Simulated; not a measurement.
## Point defect Bi_N in metastable zinc-blende InN

Computed with PBE, PAW (plane waves to 420 eV). The supercell holds 64 host sites (2×2×2 repeats of the unit cell), with a 2×2×2 shifted k-point sampling for the final energies. Site at the start: the N site. Finite-size and sampling errors can reach tenths of an eV here.  Spin–orbit coupling is left out, which matters for these heavy elements. Each state is the lowest found from its start.

```csv
charge,moment (μB),largest move off a lattice site (Å),above the lowest spin state (eV)
0,not spin-polarised,0.48,0.00
0,0.0,0.48,0.00
```

Starting moments that weren't kept: charge 0 began with 2 μB and ended with 0.0.
